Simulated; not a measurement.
Here is the system:

End structure of the (110) surface of silicon (H on every dangling bond; a constructed slab, bottom: 2 Si):

```yaml
crystal:
  lattice:
    - [3.86787, 0.00000, 0.00000]
    - [0.00000, 5.47000, 0.00000]
    - [0.00000, 0.00000, 31.50000]
  atoms:
    - { symbol: Si, position: [0.50881, 0.49780, 0.34731] }
    - { symbol: Si, position: [0.00880, 0.25284, 0.34730] }
    - { symbol: Si, position: [0.00957, 0.00013, 0.40804] }
    - { symbol: Si, position: [0.50956, 0.75047, 0.40805] }
    - { symbol: Si, position: [0.51002, 0.50022, 0.46934] }
    - { symbol: Si, position: [0.01002, 0.25039, 0.46933] }
    - { symbol: Si, position: [0.01002, 0.00022, 0.53066] }
    - { symbol: Si, position: [0.51002, 0.75039, 0.53067] }
    - { symbol: Si, position: [0.50957, 0.50013, 0.59196] }
    - { symbol: Si, position: [0.00956, 0.25047, 0.59195] }
    - { symbol: Si, position: [0.00881, 0.99780, 0.65268] }
    - { symbol: Si, position: [0.50880, 0.75284, 0.65270] }
    - { symbol: H, position: [0.50914, 0.65600, 0.30831] }
    - { symbol: H, position: [0.00905, 0.09475, 0.30829] }
    - { symbol: H, position: [0.00914, 0.15600, 0.69169] }
    - { symbol: H, position: [0.50905, 0.59476, 0.69171] }
```

Slab: 16 atoms, H4Si12, 12.4 Å thick at the start with caps and adatoms (thin: gaps and levels are the slab's own); k 6x4x1, smearing 0.025 eV, dipole-corrected; all atoms relaxed; symmetry of the start imposed; no spin, no spin-orbit, no U.

Estimate the highest filled level below the top vacuum level that PBE run with an electronic-structure code returns for this input.

4.69 eV

Give the gap of the slab on its k-mesh at the level PBE.

0.99 eV
